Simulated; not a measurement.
The reference is Rb in the bcc (W type) structure (space group Im-3m, No. 229; a = 5.6710 Å). Axes: x, y, z lie along the cube axes.

Computed with PBE, no spin-orbit coupling, earlier PAW set.

It is then changed as follows: a free-standing slab of 3 layers (3 atoms, 1 a layer) is cut normal to [110], with 15 Å of vacuum and the in-plane cell held at bulk; forces were under the threshold from the start, so the atoms kept their bulk positions.

Question: Estimate the effect on the excess energy per area of both faces.

Answer: The excess energy per area of both faces (slab less bulk energy over the cell's area: twice a surface energy) amounts to 0.16 J/m².

Slab and bulk use different k-meshes, which limits the precision of the excess energy. Stability against distortions was not tested. All final runs are without spin polarisation.
